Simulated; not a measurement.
**MoSe2, pressure series**

Consider MoSe2 in the 2H-MoS2 type structure (space group P6_3/mmc, No. 194; a = 3.305 Å, c = 13.096 Å; layered, stacked along the Cartesian z axis).

Cell and atoms are relaxed at each pressure.

Method: r2SCAN+rVV10, PAW, cutoff 500 eV, no spin-orbit coupling.

Notes on the quantities. enthalpy: H = E + PV relative to the base's energy.

```tsv
case	volume per atom	enthalpy	band gap	hole mass	smallest direct gap
base	20.65 Å³	–	0.98 eV	1.2 mₑ along c, 0.83 mₑ across (at Γ)	1.49 eV
pressure −1 GPa	21.34 Å³	-0.13 eV/atom	1.10 eV	1.0 mₑ along c, 0.96 mₑ across (at Γ)	1.48 eV
pressure 0.9 GPa	20.22 Å³	+0.11 eV/atom	0.91 eV	1.3 mₑ along c, 0.76 mₑ across (at Γ)	1.51 eV
pressure 2.1 GPa	19.78 Å³	+0.26 eV/atom	0.84 eV	1.4 mₑ along c, 0.70 mₑ across (at Γ)	1.53 eV
pressure 4.5 GPa	19.11 Å³	+0.56 eV/atom	0.72 eV	1.6 mₑ along c, 0.61 mₑ across (at Γ)	1.58 eV
pressure 9 GPa	18.21 Å³	+1.08 eV/atom	0.56 eV	2.1 mₑ along c, 0.52 mₑ across (at Γ)	1.66 eV
pressure 15 GPa	17.35 Å³	+1.74 eV/atom	0.39 eV	2.9 mₑ along c, 0.45 mₑ across (at Γ)	1.45 eV
pressure 22.5 GPa	16.52 Å³	+2.54 eV/atom	0.20 eV	–	1.20 eV
pressure 30 GPa	15.87 Å³	+3.29 eV/atom	zero	–	–
```

Load acts through the strain it causes; cell and atoms are relaxed under it. Masses are band curvatures over ±0.01 Å⁻¹ around the edge. Stability against distortions was not tested. No other phases were tried under pressure. The final runs are not spin-polarised. Gaps under 0.05 eV, about the width of the smearing, are given as zero. A zero or small gap of MoSe2 under pressure 22.5 GPa and MoSe2 under pressure 30 GPa can be the functional's error rather than a property of the material.
